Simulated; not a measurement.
Take GaP in the zinc blende structure (space group F-43m, No. 216; a = 5.506 Å) as the base. Axes: x, y, z lie along the cube axes.

It is then changed as follows: a free-standing slab of 3 layers (6 atoms, 2 a layer) is cut normal to [110], with 15 Å of vacuum and the in-plane cell held at bulk.

All numbers come from PBE, spin-orbit coupling left out.

### Question
Give the band edges at the high-symmetry points of the new zone, measured from its valence-band maximum.

### Answer
```csv
point,valence edge (eV),conduction edge (eV)
Γ,0.00,1.70
X,-0.40,0.51
Z,-0.20,1.20
U,-0.35,1.13
```

The gap is 0.51 eV, indirect, Γ → X.

Stability against distortions was not tested. The real GaP has an indirect gap at ambient pressure; PBE orders its close-lying valleys differently. Labels are those of the standard path for the cell's own space group.
